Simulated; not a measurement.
**Li2S: response to strain**

Take Li₂S in the anti-fluorite structure (space group Fm-3m, No. 225; a = 5.655 Å) as the base. Axes: x, y, z lie along the cube axes.

Strains are applied to the cell and any free atomic positions relax.

All numbers come from Kohn–Sham DFT with the PBEsol functional, run with PAW and 420 eV plane waves, scalar-relativistic without spin-orbit coupling.

Candidates:
(a) uniaxial strain ε_zz = +2.00 %
(b) uniaxial strain ε_zz = +0.50 %
(c) uniaxial strain ε_zz = +1.00 %
(d) uniaxial strain ε_zz = +2.50 %

Before the change:

```
Quantity               Value
-------------------  -------
Smallest direct gap  4.21 eV
```

Problem. Order them by smallest direct gap, highest first.

Solution. (b) uniaxial strain ε_zz = +0.50 % (4.18 eV), (c) uniaxial strain ε_zz = +1.00 % (4.15 eV), (a) uniaxial strain ε_zz = +2.00 % (4.09 eV), (d) uniaxial strain ε_zz = +2.50 % (4.06 eV)

Whether these cells are dynamically stable was not tested.
